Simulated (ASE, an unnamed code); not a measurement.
Li3OCl (antiperovskite; a metastable compound), cell Li24Cl8O8, started from the crystal [in the CHGNet run: it stayed crystalline; mean temperature 681 K (target 700 K); density 1.86 g/cm³, volume +8 % from the start crystal's], 700 K. 6 frames were taken from MD with the machine-learned potential CHGNet 0.3.0 in ASE and computed both with the unnamed code with PBE and with the machine-learned potential CHGNet 0.3.0.

```yaml
plane_wave_cutoff: 420 eV
k-points: Γ only
Fermi-Dirac width: 0.060 eV
spin: not polarised; no spin-orbit coupling
```

The cell was prepared with CHGNet: settle: 800 steps of 1.5 fs, 700 K, Langevin with a Berendsen-type barostat every 10 steps; hold: 300 steps, 700 K, NVT (Langevin) at the mean cell. A crystal that survives a few picoseconds in a small periodic cell needn't be the stable phase at this temperature. Nuclei are classical, so zero-point motion is missing. On the run's last frame a denser k-mesh moved the forces by 0.027 eV/Å rms, the static pressure by -0.54 GPa and the free energy by -19 meV/atom, which is about how far such values are converged.

Q: Is the potential accurate for this state? Give its errors.

A: 
- rms force component in DFT = 0.48 eV/Å
- rms force difference, CHGNet less DFT = 0.100 eV/Å
- relative force difference = 21 %
- slope of CHGNet against DFT forces = 0.86
- rms difference of relative energies = 1.0 meV/atom
- spread of DFT energies over the frames = 7.6 meV/atom
- static pressure, CHGNet less DFT = +0.93 GPa
- force difference by element = Cl 0.086, Li 0.095, O 0.125 eV/Å
Forces are off by 21 % of their rms size. The potential was trained on another code's PBE and PBE+U relaxation paths of database crystals (MPtrj), so part of the difference may be that of settings. The Γ-only mesh matters too: a denser one moves the DFT forces of one frame by 0.027 eV/Å rms and its pressure by -0.54 GPa, which would widen the pressure difference, not explain it.
